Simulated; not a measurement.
## In2O3, element substitutions

The reference is In2O3 in the corundum structure (space group R-3c, No. 167; a = 5.513 Å, c = 14.535 Å (hexagonal axes)).

Each row replaces one element on all its sites; cell and atoms are relaxed.

Computed with PBEsol/PAW, no SOC.

Candidates:
(a) In → B
(b) In → Cd
(c) In → Hg

For the base:

| Quantity | Value |
|---|---|
| Lattice parameter a | 5.513 Å |

**Question.** Order them by lattice parameter a, highest first.

**Answer.** (c) In → Hg (5.750 Å), (b) In → Cd (5.631 Å), (a) In → B (4.375 Å)

The magnetic state is the one reached from the starting moments; lower states were not searched for. A substituted structure can be a hypothetical phase: it was relaxed in the symmetry of its start and not tested for stability. B2O3 changed shape or symmetry markedly on relaxing and may have left the parent's structure type.
